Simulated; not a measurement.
Step 2 of the relaxation of Si on the O site in SiO2 (P4_2/mnm), charge +3: positions (Å) and forces (eV/Å). All values below come from PBE, PAW (plane waves to 420 eV). 2×2×2 shifted k-points, spin-polarised from a moment of 1 μB. The relaxation began from the geometry relaxed at the charge before, with small random moves.

```
96
Lattice="8.4723 0.0000 0.0000 0.0000 8.4723 0.0000 0.0000 0.0000 10.7618" Properties=species:S:1:pos:R:3:forces:R:3 pbc="T T T"
Si    -0.0614    -0.0001    -0.0182   -0.2210   -0.3120   -0.3403
Si     2.1964     1.7476     1.3498   -0.3995    0.5365   -0.3615
Si     1.8346     4.1362     1.3703   -1.8263   -0.1313    0.1037
O      1.2402     1.2686     0.0176    0.5104    0.0181   -0.0884
O      2.7790     2.9745     0.1472    0.4804   -0.4540   -0.7773
O      3.5053     0.7643     1.3414   -0.2758    0.0429    0.1124
Si    -0.0909    -0.0368     2.7075    0.3167    0.2868    0.4827
Si     2.0351     2.1097     4.0882    0.0035    0.5476   -0.8491
O      0.7935     3.3997     4.0696   -0.0470   -0.2085    0.6372
O      1.2532     1.2832     2.6661    0.1963   -0.1510    0.3496
O      2.7780     3.0229     2.5561    0.3831   -0.7417    0.6270
O      3.4185     0.8595     4.0023   -0.0080   -0.0391    0.0929
Si    -0.0069    -0.0250     5.3971   -0.0028   -0.0966   -0.2251
Si     2.1078     2.1102     6.7282   -0.0176    0.1748    0.0301
O      0.8146     3.4043     6.7318    0.0415   -0.0306    0.0967
O      1.2884     1.2701     5.3829   -0.0828   -0.1940    0.3014
O      2.9154     2.9377     5.3637    0.0063   -0.0893    0.2237
O      3.4012     0.8310     6.7321    0.0265   -0.0048   -0.0070
Si    -0.0114    -0.0327     8.0577    0.0222   -0.0050    0.3047
Si     2.0647     2.1035     9.3662   -0.2819    0.4706    1.3173
O      0.7688     3.4183     9.4346    0.5244   -0.5215   -1.5814
O      1.2849     1.2797     8.0837   -0.0501   -0.1455   -0.3533
O      2.9103     2.9431     8.1040    0.0554   -0.0223   -0.2895
O      3.4205     0.8502     9.4532   -0.0307   -0.0044   -0.1400
Si    -0.1290     4.1760    -0.0568    0.0682   -0.1378    0.9174
Si     2.0810     6.6725     1.3203   -0.0696   -1.2780    0.9919
O      0.7764     7.6905     1.3459   -0.0922    0.0854   -0.0073
O      1.3821     5.4857     0.1233    0.6226    1.6021   -0.7405
O      2.9505     7.2111    -0.0036    0.4554    0.4057   -0.2985
O      3.4004     4.9845     1.3359    0.3015    0.2839    0.1508
Si    -0.1777     4.1779     2.7245    1.2312   -0.3283   -0.2437
Si     2.1585     6.3707     4.0674   -0.4060   -0.5112   -0.6341
O      0.8102     7.6182     4.0053   -0.1294    0.1348    0.1323
O      1.3899     5.4830     2.5900    0.7667    1.6409    0.1927
O      2.9535     7.2102     2.6977    0.2028    0.2666   -0.2914
O      3.4368     5.0429     4.0097   -0.0034    0.0321    0.1828
Si    -0.0008     4.2281     5.4055    0.2476   -0.0527   -0.5469
Si     2.1183     6.3524     6.7251   -0.1993   -0.2834   -0.0140
O      0.8179     7.6318     6.7295    0.0173    0.0253   -0.0121
O      1.3124     5.5227     5.3598    0.1292    0.2141    0.2091
O      2.9412     7.1825     5.3819    0.0848    0.1116    0.0019
O      3.4057     5.0505     6.7275    0.0103    0.0296    0.0358
Si    -0.0060     4.2345     8.0518    0.1020   -0.0263    0.3995
Si     2.1613     6.3662     9.3831   -0.3202   -0.4896    0.4426
O      0.8114     7.6128     9.4490   -0.0716    0.1191   -0.1823
O      1.3154     5.5203     8.0923    0.0577    0.1503   -0.0833
O      2.9471     7.1819     8.0721   -0.0159    0.0273    0.0146
O      3.4288     5.0413     9.4549    0.2161   -0.1529   -0.0738
Si     4.3171    -0.0029    -0.0388    0.1121   -0.1890    0.1042
Si     6.3464     2.0899     1.3519    0.2295   -0.3376    0.0440
O      5.0613     3.4052     1.3508    0.2698   -0.1702    0.1582
O      5.5414     1.2848    -0.0019   -0.0043    0.0001    0.0305
O      7.1736     2.8919     0.0426   -0.3867   -0.1905   -0.6482
O      7.6322     0.7806     1.3520   -0.5793    0.4996   -0.0126
Si     4.3088    -0.0006     2.7266    0.0289   -0.2958    0.1130
Si     6.3563     2.0818     4.0725    0.0400    0.1197   -0.1377
O      5.0446     3.3830     4.0271   -0.0064   -0.0372    0.1150
O      5.5413     1.2861     2.6939    0.0196    0.0006    0.0530
O      7.1805     2.8951     2.6933   -0.9597   -0.6636   -0.0716
O      7.6414     0.8063     4.0498    0.0858   -0.1681   -0.0520
Si     4.2305     0.0165     5.3992   -0.0953    0.0953   -0.2192
Si     6.3572     2.1090     6.7270    0.0279    0.1729    0.0755
O      5.0316     3.4014     6.7348   -0.0074    0.0197   -0.0389
O      5.5255     1.2914     5.3926   -0.0018   -0.0101   -0.0634
O      7.1626     2.9370     5.3804   -0.2301   -0.1831    0.1701
O      7.6504     0.8074     6.7297    0.0637   -0.0737   -0.0230
Si     4.2312     0.0139     8.0607   -0.0203   -0.0016    0.0603
Si     6.3490     2.0805     9.3865    0.3046    0.1332    0.3295
O      5.0471     3.3875     9.4381    0.1326   -0.1728   -0.2342
O      5.5237     1.2888     8.0697    0.0390    0.0516   -0.0107
O      7.1656     2.9359     8.0773   -0.2662   -0.2055   -0.0285
O      7.6416     0.8032     9.4080    0.0007   -0.0012   -0.0514
Si     4.4040     4.2640    -0.0224   -0.7553    0.3895    0.0076
Si     6.3569     6.3891     1.3454    0.2334   -0.5044   -0.0963
O      5.0819     7.6339     1.3456   -0.1628    0.2034    0.0293
O      5.5419     5.5509     0.0123   -0.0710   -0.0331   -0.1367
O      7.1640     7.1626     0.0013    0.1869    0.2318   -0.1674
O      7.6205     5.0251     1.3307   -0.5656    0.3431    0.1587
Si     4.3603     4.2657     2.7368    0.0022    0.1626   -0.3429
Si     6.3416     6.3643     4.0715    0.2452   -0.2692   -0.2970
O      5.0586     7.6489     4.0501   -0.0608    0.1045    0.0634
O      5.5432     5.5439     2.6823   -0.1066   -0.0223    0.1557
O      7.1667     7.1612     2.6928   -0.0940   -0.0763    0.1983
O      7.6494     5.0475     4.0229   -0.4468    0.5154    0.5771
Si     4.2163     4.2226     5.3993    0.0558   -0.0582   -0.1270
Si     6.3298     6.3486     6.7245    0.1079   -0.0811    0.1294
O      5.0412     7.6581     6.7255    0.0553   -0.0749    0.0576
O      5.5271     5.5223     5.3771   -0.0445   -0.0324    0.0984
O      7.1683     7.1619     5.3877   -0.0016    0.0057   -0.0102
O      7.6557     5.0562     6.7271   -0.0052   -0.0040   -0.0172
Si     4.2223     4.2288     8.0641   -0.0602    0.1056    0.1673
Si     6.3558     6.3654     9.3864    0.0751   -0.1641    0.3007
O      5.0603     7.6451     9.4088   -0.0995    0.1094   -0.1715
O      5.5226     5.5236     8.0806    0.0239    0.0706   -0.1465
O      7.1662     7.1660     8.0687   -0.0215   -0.0106   -0.1425
O      7.6261     5.0645     9.4178    0.1838   -0.0973   -0.1604
```

The cell's energy here lies 0.81 eV above the relaxed end, reached after 23 steps.
